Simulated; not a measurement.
Consider Fe4N (space group Pm-3m, No. 221; a = 3.786 Å; ferromagnetic; a cell from a computed database, its experimental status unchecked). Axes: x, y, z lie along the cube axes.

(Cell as relaxed with PBE.)

Levels (PAW): PBE (420 eV, scalar-relativistic without spin-orbit coupling); PBEsol (420 eV, no spin-orbit coupling).

Each level relaxes its own structure.

| base | PBE | PBEsol |
|---|---|---|
| volume per atom | 10.85 Å³ | 10.04 Å³ |
| lattice parameter a | 3.786 Å | 3.690 Å |
| band gap | zero | zero |
| largest site moment | 2.99 μB | 2.97 μB |

Perturbation: biaxial strain −2.95 %, plane normal [001], relaxed out of plane (Cartesian); in-plane vectors clamped, the third vector and the atoms free.

```tsv
quantity	PBE	PBEsol
energy relative to the base (free energy F)	+17 meV/atom	+22 meV/atom
shortest interatomic distance	1.837 Å	1.790 Å
magnetic state	ferromagnetic	ferromagnetic
```

PBE's energy relative to the base lies 4.5 meV/atom below PBEsol's; PBE's shortest interatomic distance lies 0.047 Å above PBEsol's (2.6 %); the two agree on the magnetic state. Neither level is exact; PBEsol is the comparison here, not a measurement.

The magnetic state is the one reached from the starting moments; the real material's order can differ, and small cells can't hold many antiferromagnetic ones. Without a gap, meshes like the base's 12×12×12 leave anisotropic stresses uncertain by several tenths of a GPa, and small strain energies with them. Stability against distortions was not tested.
